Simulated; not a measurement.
```yaml
crystal:
  lattice:
    - [0.00000, 5.68069, 5.68069]
    - [5.68422, -0.00487, 5.68555]
    - [5.67937, 5.68071, -0.00002]
  atoms:
    - { symbol: Ga, position: [0.00453, 0.99477, 0.00538] }
    - { symbol: Ga, position: [0.00288, 0.00196, 0.49228] }
    - { symbol: Ga, position: [0.99748, 0.49869, 0.00636] }
    - { symbol: Ga, position: [0.99550, 0.50482, 0.49504] }
    - { symbol: Ga, position: [0.49532, 0.99477, 0.00538] }
    - { symbol: In, position: [0.50249, 0.99265, 0.50236] }
    - { symbol: Ga, position: [0.49769, 0.50633, 0.99828] }
    - { symbol: Ga, position: [0.50464, 0.50482, 0.49504] }
    - { symbol: P, position: [0.12498, 0.12535, 0.12470] }
    - { symbol: As, position: [0.10990, 0.13030, 0.63008] }
    - { symbol: P, position: [0.12492, 0.62519, 0.12508] }
    - { symbol: As, position: [0.12515, 0.62515, 0.62455] }
    - { symbol: As, position: [0.62985, 0.13028, 0.11002] }
    - { symbol: As, position: [0.62972, 0.13030, 0.63008] }
    - { symbol: P, position: [0.62481, 0.62519, 0.12508] }
    - { symbol: P, position: [0.63014, 0.60942, 0.63029] }
```

The mixing enthalpy is taken against the end members in the zinc blende type, relaxed in the same cell and mesh.

Levels used, each named beside its values: PBE (plane waves to 420 eV, PAW); HSE06 (plane waves to 420 eV, PAW). Geometries and values that name no level are of the first. Scalar-relativistic, without spin–orbit coupling; PBE gaps are too small against experiment. Its k-point mesh 4×4×4, Fermi–Dirac width 0.01 eV. HSE06 ran on meshes of its own (3×3×3); its edges and gaps are taken over the mesh and over extra points off it, mostly where PBE has its edges.

Problem. Give the composition and order of this alloy cell, and its volume, bond lengths, mixing enthalpy and gap.

Solution. A 16-atom cell of (Ga,In)(As,P) started in the zinc blende structure, site fractions Ga 0.875, In 0.125, As 0.500, P 0.500, short-range order -0.14 among the nearest mixed sites (0 is random, a negative value favours unlike neighbours), space group Cm at the end.
* **volume per atom**: 22.94 Å³
* **Ga–P bonds**: 2.429 Å on average, from 2.400 to 2.452 (15)
* **As–Ga bonds**: 2.470 Å on average, from 2.451 to 2.505 (13)
* **As–In bonds**: 2.575 Å on average, from 2.574 to 2.576 (3)
* **In–P bonds**: 2.517 Å on average, from 2.517 to 2.517 (1)
* **mixing enthalpy per site of the first mixed sublattice**: 60 meV
* **departure of the mean lattice parameter from Vegard's line**: under 0.15 %, inside the noise of the relaxations
* **PBE gap over the mesh and listed points off it**: 0.43 eV
* **HSE06 gap (3×3×3 mesh)**: 1.25 eV
